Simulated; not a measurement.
YN (model structure, started from the alpha GeTe type, Fm-3m, No. 225, 2 atoms in the cell) was calculated with PBE (PAW).

Run with plane-wave cutoff 500 eV, 14×14×14 k mesh, Fermi–Dirac smearing 0.05 eV, scalar-relativistic PAW data made under PBE.

Cell (relaxed at this level):

```xyz
2
Lattice="1.7345 1.0014 2.8322 -1.7345 1.0014 2.8322 0.0000 -2.0028 2.8322" Properties=species:S:1:pos:R:3 pbc="T T T"
Y      0.0000     0.0000     6.3726
N      0.0000     0.0000     2.1242
```

**Question.** Give the computed band gap.

**Answer.** 
- band gap: 0.21 eV (on the SCF k mesh)

Spin–orbit coupling is not included.

The computed numbers hold no vibrational or temperature effects.

The result took around 80 core-seconds (rough).

A model structure was made by putting elements into a prototype or built by hand; here it ended with the formula and space group of a phase in our tables.
